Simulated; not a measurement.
```yaml
crystal:
  lattice:
    - [0.00000, 5.37573, 5.37573]
    - [5.37668, -0.00113, 5.37686]
    - [5.37668, 5.37686, -0.00113]
  atoms:
    - { symbol: Cd, position: [0.00000, 0.00000, 0.00000] }
    - { symbol: Cd, position: [0.00000, 0.00000, 0.50000] }
    - { symbol: Mg, position: [0.00000, 0.50000, 0.00000] }
    - { symbol: Cd, position: [0.00000, 0.50000, 0.50000] }
    - { symbol: Mg, position: [0.50000, 0.00000, 0.00000] }
    - { symbol: Mg, position: [0.50000, 0.00000, 0.50000] }
    - { symbol: Cd, position: [0.50000, 0.50000, 0.00000] }
    - { symbol: Mg, position: [0.50000, 0.50000, 0.50000] }
    - { symbol: S, position: [0.25428, 0.24572, 0.24572] }
    - { symbol: S, position: [0.25804, 0.25000, 0.75000] }
    - { symbol: S, position: [0.25904, 0.75000, 0.25000] }
    - { symbol: S, position: [0.25428, 0.74572, 0.74572] }
    - { symbol: S, position: [0.74572, 0.25428, 0.25428] }
    - { symbol: S, position: [0.74096, 0.25000, 0.75000] }
    - { symbol: S, position: [0.74196, 0.75000, 0.25000] }
    - { symbol: S, position: [0.74572, 0.75428, 0.75428] }
```

These are PBE (plane waves to 420 eV, PAW) values and carry that method's errors. Scalar-relativistic, without spin–orbit coupling; PBE gaps are too small against experiment. Its k-point mesh 4×4×4, Fermi–Dirac width 0.01 eV.

**Question.** Give the composition and order of this alloy cell, and its volume, bond lengths and gap.

**Answer.** A 16-atom cell of (Mg,Cd)S started in the rock salt structure, site fractions Mg 0.500, Cd 0.500, short-range order -0.17 among the nearest mixed sites of the first mixed sublattice (0 is random, a negative value favours unlike neighbours), space group Imma at the end, an ordered arrangement that its symmetry holds.
| Property | Value |
|---|---|
| volume per atom | 19.43 Å³ |
| Cd–S bonds (within 1.22 times the sum of covalent radii) | 2.712 Å on average, from 2.689 to 2.737 (24) |
| Mg–S bonds (within 1.22 times the sum of covalent radii) | 2.666 Å on average, from 2.640 to 2.689 (24) |
| PBE gap over the mesh and listed points off it | 0.43 eV |
